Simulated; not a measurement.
Starting structure for a constructed model of the (111) surface of silicon, (√3x√3)R30° Ga adatom at T4 (bottom of the slab: 3 F on 3 bottom sites).

```
CELL_PARAMETERS angstrom
      5.80181     3.34968     0.00000
     -5.80181     3.34968     0.00000
      0.00000     0.00000    30.00000
ATOMIC_POSITIONS crystal
  Si 0.00000 0.00000 0.32959
  Si 0.33333 0.66667 0.32959
  Si 0.66667 0.33333 0.32959
  Si 0.00000 0.66667 0.35591
  Si 0.33333 0.33333 0.35591
  Si 0.66667 0.00000 0.35591
  Si 0.00000 0.66667 0.43486
  Si 0.33333 0.33333 0.43486
  Si 0.66667 0.00000 0.43486
  Si 0.00000 0.33333 0.46118
  Si 0.33333 0.00000 0.46118
  Si 0.66667 0.66667 0.46118
  Si 0.00000 0.33333 0.54014
  Si 0.33333 0.00000 0.54014
  Si 0.66667 0.66667 0.54014
  Si 0.00000 0.00000 0.56645
  Si 0.33333 0.66667 0.56645
  Si 0.66667 0.33333 0.56645
  Si 0.00000 0.00000 0.64541
  Si 0.33333 0.66667 0.64541
  Si 0.66667 0.33333 0.64541
  Si 0.00000 0.66667 0.67172
  Si 0.33333 0.33333 0.67172
  Si 0.66667 0.00000 0.67172
  F  0.00000 0.00000 0.27359
  F  0.33333 0.66667 0.27359
  F  0.66667 0.33333 0.27359
  Ga 0.00000 0.00000 0.72641
```

All values below come from PBE (plane waves to 420 eV, PAW).

Model: 28-atom slab, 13.6 Å thick at the start with caps and adatoms (thin: gaps and levels are the slab's own), 5x5x1 mesh, Fermi-Dirac 0.025 eV, dipole correction, 6 atoms held, the rest relaxed; start symmetry kept, larger cells not searched; no spin, no spin-orbit, no U. Held atoms (counted from 1): 1, 2, 3, 4, 5, 6.

**Question.** Which atoms move most when this structure relaxes, how far, and what energy is gained?

**Answer.** the energy falls by 0.69 eV. In PBE it is, or lies within 0.01 eV a 1x1 cell of, the lowest of the 2 structures of its composition computed so far; subsurface sites and larger cells were not tried. Moves over a fifth of the largest (Å, atoms counted from 1):

```json
[
 {"atom": "Si19", "Δx": "0.00", "Δy": "0.00", "Δz": "-0.33"},
 {"atom": "Si16", "Δx": "0.00", "Δy": "0.00", "Δz": "-0.25"},
 {"atom": "Si20", "Δx": "0.00", "Δy": "0.00", "Δz": "0.15"},
 {"atom": "Si21", "Δx": "0.00", "Δy": "0.00", "Δz": "0.15"},
 {"atom": "Si22", "Δx": "-0.12", "Δy": "0.07", "Δz": "0.01"},
 {"atom": "Si23", "Δx": "0.00", "Δy": "-0.14", "Δz": "0.01"},
 {"atom": "Si24", "Δx": "0.12", "Δy": "0.07", "Δz": "0.01"},
 {"atom": "Ga28", "Δx": "0.00", "Δy": "0.00", "Δz": "-0.14"},
 {"atom": "Si17", "Δx": "0.00", "Δy": "0.00", "Δz": "0.10"},
 {"atom": "Si18", "Δx": "0.00", "Δy": "0.00", "Δz": "0.10"}
]
```

Path of the relaxation:

```tsv
step	E − E_final (eV)	largest force component (eV/Å)
1	0.689	2.303
2	0.162	1.042
3	0.009	0.200
4	0.001	0.043
5	0.000	0.012
```
